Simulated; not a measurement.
# By hand: energy of Ga8Ir4O18 over a Ga-richer and an Ir-richer mixed oxide

Consider the energy of Ga8Ir4O18 over a Ga-richer and an Ir-richer mixed oxide, not over the end members Ga2O3 and Ir2O3. All three cells are hypothetical ordered arrangements of Ga and Ir in the same corundum-type structure. Reaction: 1/4 GaIr5O9 (P3) + 3/4 Ga5IrO9 (P-3) → Ga4Ir2O9 (P3). The sign is products less reactants. The value is per atom of the right-hand side.

Ga4Ir2O9 (P3), 30 atoms in the cell; this is a cell whose start was taken from, or built on, an entry of a structure database, and that this text hasn't matched to a measured one; spin state with PBE: run without spin. Conventional cell: a = 5.144 Å, b = 5.144 Å, c = 13.774 Å, α = 90.00°, β = 90.00°, γ = 120.00°.

GaIr5O9 (P3), 30 atoms in the cell; this is a cell whose start was taken from, or built on, an entry of a structure database, and that this text hasn't matched to a measured one; spin state with PBE: run without spin. Conventional cell: a = 5.2413 Å, b = 5.2413 Å, c = 13.9821 Å, α = 90.00°, β = 90.00°, γ = 120.00°.

Ga5IrO9 (P-3), 30 atoms in the cell; this is a cell whose start was taken from, or built on, an entry of a structure database, and that this text hasn't matched to a measured one; spin state with PBE: run without spin. Conventional cell: a = b = 5.1049 Å, c = 13.6996 Å, α = β = 90.00°, γ = 120.00°.

Setting: static, neutral cells (PAW) whose structures rest at the PBE level. The program runs with its default PAW set. Other levels take these structures. The lattices are those relaxed with PBE, so at other levels the solids can be strained, which adds to the spread. Larger cells are relaxed from a start prepared with the learned potential CHGNet, on a coarser mesh till forces fall under 0.03 eV/Å, which some starts already meet. A dispersion term (D3(BJ), or D4 for r2SCAN) was computed beside these levels and is taken off wherever the name lacks it. The PAW files were made for PBE and serve at the other functionals too. Space groups of crystals are read within 0.01 Å. Spin-orbit coupling is left out. The d electrons get no Hubbard U.

Total energies of the cells in eV, at zero smearing width. They compare only within one column; the weights balance every element.

```json
[
 {"cell": "Ga4Ir2O9 (P3)", "atoms": "30", "weight": "+4", "r2SCAN": "-88349.96510", "RPBE": "-88341.85816"},
 {"cell": "GaIr5O9 (P3)", "atoms": "30", "weight": "−1", "r2SCAN": "-137277.35925", "RPBE": "-137280.75042"},
 {"cell": "Ga5IrO9 (P-3)", "atoms": "30", "weight": "−3", "r2SCAN": "-72041.15095", "RPBE": "-72029.14326"}
]
```

r2SCAN: 4 × (-88349.96510) − (-137277.35925) − 3 × (-72041.15095) = 0.952 eV; dividing by 120 atoms gives 8 meV/atom.

RPBE: 4 × (-88341.85816) − (-137280.75042) − 3 × (-72029.14326) = 0.748 eV; dividing by 120 atoms gives 6 meV/atom.
